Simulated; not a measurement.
We consider rock-salt LaN, described by PBE (plane waves, PAW).

Settings: plane-wave cutoff 520 eV, 12×12×12 k mesh, Fermi–Dirac smearing 0.01 eV, scalar-relativistic PAW data made under PBE.

Cell (relaxed at this level):

```yaml
crystal:
  lattice:
    - [0.00000, 2.65551, 2.65551]
    - [2.65551, 0.00000, 2.65551]
    - [2.65551, 2.65551, 0.00000]
  atoms:
    - { symbol: La, position: [0.00000, 0.00000, 0.00000] }
    - { symbol: N, position: [0.50000, 0.50000, 0.50000] }
```

Problem. Estimate the bulk modulus B0 that the calculation returns.

Solution. 
bulk modulus B0: 121 GPa

The run finds no gap.

Spin–orbit coupling is not included; it can open a gap where bands touch, and shift volumes and moduli.

Static lattice: no zero-point or thermal effects.

Computing time: very roughly 40 core-seconds.
